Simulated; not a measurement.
```yaml
crystal:
  lattice:
    - [-5.35062, 5.36331, 5.35649]
    - [5.34265, -5.36562, 5.35081]
    - [5.33794, 5.35292, -5.35881]
  atoms:
    - { symbol: Ge, position: [0.00694, 0.25540, 0.73496] }
    - { symbol: Ge, position: [0.03736, 0.50788, 0.52631] }
    - { symbol: Ge, position: [0.00919, 0.74433, 0.25343] }
    - { symbol: Ge, position: [0.27381, 0.99207, 0.77427] }
    - { symbol: Ge, position: [0.99173, 0.00870, 0.99427] }
    - { symbol: Ge, position: [0.22301, 0.25712, 0.50325] }
    - { symbol: C, position: [0.24185, 0.50401, 0.23987] }
    - { symbol: Ge, position: [0.46740, 0.74334, 0.74660] }
    - { symbol: Ge, position: [0.26016, 0.74510, 0.97893] }
    - { symbol: Ge, position: [0.48584, 0.99071, 0.48466] }
    - { symbol: Ge, position: [0.50420, 0.25705, 0.22347] }
    - { symbol: Ge, position: [0.74018, 0.49467, 0.74098] }
    - { symbol: Ge, position: [0.49288, 0.46446, 0.00510] }
    - { symbol: Ge, position: [0.73811, 0.74344, 0.49667] }
    - { symbol: Ge, position: [0.78487, 0.03603, 0.28632] }
    - { symbol: Ge, position: [0.73500, 0.25559, 0.00648] }
    - { symbol: Si, position: [0.25137, 0.49594, 0.02676] }
    - { symbol: C, position: [0.25343, 0.74477, 0.75564] }
    - { symbol: Si, position: [0.24772, 0.00747, 0.51025] }
    - { symbol: C, position: [0.50281, 0.24139, 0.99851] }
    - { symbol: Ge, position: [0.24996, 0.28465, 0.24880] }
    - { symbol: Si, position: [0.48679, 0.49628, 0.75780] }
    - { symbol: Si, position: [0.45204, 0.71229, 0.46182] }
    - { symbol: Si, position: [0.73789, 0.00206, 0.00251] }
    - { symbol: Si, position: [0.50538, 0.00808, 0.24226] }
    - { symbol: Si, position: [0.74542, 0.24103, 0.74477] }
    - { symbol: Si, position: [0.76254, 0.49824, 0.49277] }
    - { symbol: Si, position: [0.00757, 0.75485, 0.99666] }
    - { symbol: Si, position: [0.75250, 0.74645, 0.24925] }
    - { symbol: Si, position: [0.00464, 0.99963, 0.74338] }
    - { symbol: C, position: [0.01218, 0.26916, 0.51694] }
    - { symbol: Si, position: [0.03523, 0.49781, 0.25632] }
```

The mixing enthalpy is taken against the end members in the diamond type, relaxed in the same cell and mesh.

These are PBE (plane waves to 420 eV, PAW) values and carry that method's errors. No spin–orbit coupling; PBE gaps are too small against experiment. Its k-point mesh 3×3×3, Fermi–Dirac width 0.01 eV.

Task: Give the composition and order of this alloy cell, and its volume, bond lengths, mixing enthalpy and gap.

Result: A 32-atom cell of (Si,Ge,C) started in the diamond structure, site fractions Si 0.375, Ge 0.500, C 0.125, short-range order -0.61 among the nearest mixed sites of the first mixed sublattice (0 is random, a negative value favours unlike neighbours), space group P1 at the end.
| Property | Value |
|---|---|
| volume per atom | 19.15 Å³ |
| Ge–Si bonds (within 1.22 times the sum of covalent radii) | 2.405 Å on average, from 2.342 to 2.506 (45) |
| C–Ge bonds (within 1.22 times the sum of covalent radii) | 2.092 Å on average, from 2.019 to 2.179 (13) |
| Ge–Ge bonds (within 1.22 times the sum of covalent radii) | 2.503 Å on average, from 2.439 to 2.538 (3) |
| C–Si bonds (within 1.22 times the sum of covalent radii) | 1.973 Å on average, from 1.957 to 1.983 (3) |
| mixing enthalpy per site of the mixed sublattice | 234 meV |
| departure of the mean lattice parameter from Vegard's line | -0.5 % |
| PBE gap over the mesh and listed points off it | closed or nearly so |
